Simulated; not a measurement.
Worked sum: formation energy of TaP (I4₁md) from the elements

We look at the formation energy of TaP (I4₁md) from the elements. Reaction: P (black phosphorus) + Ta (bcc) → TaP (I4₁md). A negative value means that the right-hand side lies lower. The value is per atom of the solid.

TaP (I4₁md), 4 atoms in the cell; this is a cell from a database of computed structures that this text hasn't matched to a measured one. Conventional cell: a = 3.308 Å, b = 3.308 Å, c = 11.269 Å, α = 90.00°, β = 90.00°, γ = 90.00°.

The program with PAW potentials; structures come from PBE+D3(BJ) relaxations, nuclei static, no net charge. The program runs with its PAW set soft_1. Other levels take these structures. The lattices are those relaxed with PBE+D3(BJ), so at other levels the solids can be strained, which adds to the spread. A dispersion term (D3(BJ), or D4 for r2SCAN) was computed beside these levels and is taken off wherever the name lacks it. The runs are scalar-relativistic, without spin-orbit coupling.

Total energies of the cells in eV, at zero smearing width. They compare only within one column; the weights balance every element.

```json
[
 {"cell": "TaP (I4₁md)", "atoms": "4", "weight": "+2", "PBE": "-21381.62810", "LDA": "-20822.81952"},
 {"cell": "P (black phosphorus)", "atoms": "4", "weight": "−1", "PBE": "-3022.56188", "LDA": "-2903.82963"},
 {"cell": "Ta (bcc)", "atoms": "1", "weight": "−4", "PBE": "-9933.22304", "LDA": "-9683.35082"}
]
```

PBE: 2 × (-21381.62810) − (-3022.56188) − 4 × (-9933.22304) = -7.802 eV; dividing by 8 atoms gives -0.98 eV/atom.

LDA: 2 × (-20822.81952) − (-2903.82963) − 4 × (-9683.35082) = -8.406 eV; dividing by 8 atoms gives -1.05 eV/atom.

What follows from the PBE value: A formula unit of TaP has 2 atoms, so it forms with -0.9753 × 2 = -1.951 eV, or -188.2 kJ/mol at 96.485 kJ/mol per eV.
